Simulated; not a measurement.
# Spinel ZnAl2O4

Level of theory: PBE (PAW).

Run with plane-wave cutoff 520 eV, 8×8×8 k mesh, Fermi–Dirac smearing 0.01 eV, scalar-relativistic PAW data made under PBE.

Cell: measured lattice: a = b = c = 8.0883 Å, α = β = γ = 90.00°.

| Item | Result |
|---|---|
| band gap | 4.08 eV (direct) |

Note: cell and atoms aren't relaxed at this level (largest force component 0.13 eV/Å, pressure 6.5 GPa).

Computing time: around 40 core-seconds (rough).

The program is an electronic-structure code.
